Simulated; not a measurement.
# TiS2 under a change: isotropic strain +3.98 %

Consider TiS2 in the CdI2 type structure (space group P-3m1, No. 164; a = 3.297 Å, c = 5.337 Å; layered, stacked along the Cartesian z axis; relaxed with 0.1 eV smearing).

The change: an isotropic linear strain of +3.98 %, atoms relaxed at fixed cell.

Computed with an electronic-structure code, PBEsol-D3(BJ), PAW, cutoff 420 eV, no spin-orbit coupling. k-mesh 20×20×11 (Γ-centred); smearing 0.1 eV (Fermi–Dirac).

The volume per atom grows by 2.08 Å³, from 16.75 Å³ to 18.83 Å³ and the shortest interatomic distance grows by 0.036 Å, from 2.384 Å to 2.420 Å. The energy goes up by 39 meV/atom and the pressure (mean of the normal stresses, compression positive) goes from zero to -5.4 GPa. The band gap stays zero and the largest internal atomic displacement is 0.101 Å.

Whether these cells are dynamically stable was not tested. The final runs are not spin-polarised. The zero or small gap of TiS2 can change with the level of theory.
